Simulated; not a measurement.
Starting geometry of a relaxation of a model of amorphous silicon nitride (Si₄₅N₆₀), as a machine-learned potential (CHGNet) and a short ab initio anneal left it, thermal displacements included (the thermostat lags, so the frame can be far hotter than the set 300 K). It is a model cell: composition and starting density were chosen by hand, and all elements were melted together.

```xyz
105
Lattice="10.6508 0.0000 0.0000 0.0000 10.6508 0.0000 0.0000 0.0000 10.6508" Properties=species:S:1:pos:R:3 pbc="T T T"
Si     4.2546     8.7262     8.3417
Si     8.4990     2.2012     8.1051
Si     1.4592     4.2193     2.5861
Si     4.0407     6.3831     6.9077
Si    10.1103     1.3558     5.4161
Si     4.9044     7.7955     0.6661
Si     9.1441     9.0423     5.9308
Si     6.7009     9.2895     4.3038
Si     9.7422    10.3483     2.1036
Si     1.7517    10.1760     9.3227
Si     7.9963     1.7647     3.1040
Si     1.9464     6.2156     4.2765
Si    10.4855     3.7860     9.5467
Si     1.9496     7.2094     1.3842
Si     1.4282    10.5863     6.5592
Si     8.5572     7.2575     8.3292
Si     8.7493     4.3794     1.5302
Si     5.6182     3.4922     4.2671
Si     1.2207     5.0204     7.0137
Si     7.5640     8.9601     9.9934
Si     6.0778     5.0639     1.4791
Si     9.6820     6.6249     5.7044
Si     5.0857     5.7023     9.3637
Si     7.0194     2.1221     6.0534
Si     1.4932    10.6199     4.1130
Si     2.2616     6.8384     9.2438
Si     3.2542    10.2881     1.4742
Si     5.1032     6.7348     3.6507
Si     3.0124     1.9159    10.1418
Si     4.9865     2.2950     1.2942
Si     7.4074     5.9627     3.9965
Si     3.7450     8.7214     5.2086
Si     2.4203     2.8763     4.4559
Si     6.9057     4.7439     7.0148
Si     2.8258     4.4144     0.0784
Si    10.1229     2.4745     2.5068
Si     2.1039     2.5003     7.9653
Si     4.2866     0.7133     3.6414
Si     6.7862     0.0344     1.0517
Si    10.5295     8.2004     3.1438
Si    10.2755     8.2710     0.0645
Si     7.7904     4.8056     9.4660
Si     9.8895     0.6611    10.3252
Si     5.2987     1.1239     8.8843
Si     6.6443    10.0457     7.5626
N      0.7001     6.0490     5.6165
N      5.8022     5.2291     4.3135
N     10.3369     4.1297     2.1988
N      3.8361     2.1957     8.6094
N      7.7314    10.5869     2.6373
N      0.0746     4.8909     8.2990
N      7.8739     5.8136     8.0365
N      9.7562     1.8763     9.2807
N      7.3758     3.5679     8.4010
N      6.2671     5.1239    10.4210
N      4.8633     7.4781     9.5191
N      3.2836     8.5763     1.1068
N      5.1104     6.3516     1.7824
N      7.7059     5.5502     2.2366
N      0.9703     7.1533    10.6066
N      7.0206     1.0355     7.8075
N      1.2527     1.3567     5.3725
N      3.4361     5.6455     9.8505
N      5.6927     3.5816     2.3794
N      1.9152     3.5513     6.6794
N      9.5243     7.7584     7.0379
N      8.0877     5.6517     5.5151
N      9.1467     4.5934    10.3243
N      1.2789     2.6576     3.1863
N      5.7740     1.3202     0.0033
N     10.4037     1.0122     1.3471
N      6.6580     1.9259     4.2072
N      6.5660     7.5896     3.7772
N      7.2055     8.6956     8.3464
N      4.1033     2.3342     4.5047
N      5.0347    10.1932     8.1926
N      8.7476     2.0242     6.2839
N      8.2190    10.5837    10.5075
N      2.5142     8.7983     8.6714
N      4.6853     0.6321     2.0156
N      2.6861     0.3504    10.5797
N      2.5076     4.7294     4.0292
N      1.1589     7.2469     3.0212
N      6.2877     3.5182     5.9901
N      3.7252     3.0318     0.5279
N      4.9452     9.7286     4.2946
N      2.2329     9.4697     5.4594
N      7.4191     9.7677     5.8193
N      1.6553     0.7318     7.9624
N     10.2093    10.3309     6.1229
N      4.3640     8.1231     6.8071
N      9.8889     8.5343     1.6581
N      8.3466     2.7184     1.8069
N      2.2750     5.3034     1.4687
N      2.5673     6.1451     7.6507
N      8.8691     7.6590     9.8199
N      2.6229     0.1828     2.9058
N      1.5498     3.1052     9.8316
N      6.1709     9.0985     0.4960
N      5.1777     5.2867     7.6180
N      0.2473     9.8331     3.3510
N      3.6071     7.2023     4.4183
N      9.5223     7.8669     4.5930
N      0.0923     9.7754     9.8571
N      9.5241     1.6753     3.8700
```

Method: PBE, scalar-relativistic without spin-orbit coupling (plane waves to 420 eV, PAW). Sampling: the zone centre alone; Fermi-Dirac width 0.02 eV; no spin polarisation. The cell is held.

Cut-offs for bonds: Si-Si 2.60 Å, Si-N 2.20 Å, N-N 1.70 Å. Two cations that share two anions don't count as bonded, nor two that share one unless they lie closer than Si-Si 2.38 Å.

Task: What does the relaxation do?

Result: The energy falls by 146 meV/atom in 11 steps, and the largest force component goes from 6.48 to 0.022 eV/Å. Self-consistency was reached. Stress components of up to 6.3 GPa stay. Mean coordination at one set of cut-offs (metal atoms count anions alone where O, N, F or Cl are present): Si 4.02 to 4.07, N 3.02 to 3.05. A later run seeded with moments lost them.

Task: Which 6 atoms move most, and how (Å, apart from the cell's own change and a common shift)?

Result: 
| atom | dx | dy | dz |
|---|---|---|---|
| Si36 | 0.37 | -0.25 | 0.05 |
| N52 | -0.28 | 0.24 | 0.23 |
| N102 | -0.09 | -0.14 | 0.36 |
| N74 | 0.26 | 0.28 | 0.04 |
| N93 | -0.32 | -0.15 | 0.01 |
| N97 | 0.28 | -0.08 | 0.17 |
